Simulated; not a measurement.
The parent structure is CsPbBr$_{3}$ in the cubic perovskite structure (space group Pm-3m, No. 221; a = 6.0028 Å). Axes: x, y, z lie along the cube axes.

All numbers come from an electronic-structure code, PBE, PAW, cutoff 420 eV, no spin-orbit coupling.

For the base:

- Pressure: 0.0 kbar
- Band gap: 1.78 eV

Perturbation: a pure shear with ε_xy = ε_yx = 0.0167, atoms relaxed at fixed cell.

**Question.** How does this affect the pressure?

**Answer.** The pressure (mean of the normal stresses, compression positive) stays 0.0 kbar.

**Question.** Estimate the effect on the energy relative to the base.

**Answer.** The energy goes up by 0.7 meV/atom.

**Question.** Estimate the effect on the band gap.

**Answer.** The band gap decreases by 0.046 eV to 1.74 eV.

Spin-orbit coupling, missing from the scalar runs, can matter with Pb. The cells carry an imposed strain or load. No phonon test of stability was made. Many cubic perovskites are stable only at high temperature; tilts and polar distortions were not tested. This is not the structure that CsPbBr3 has at room temperature and ambient pressure.
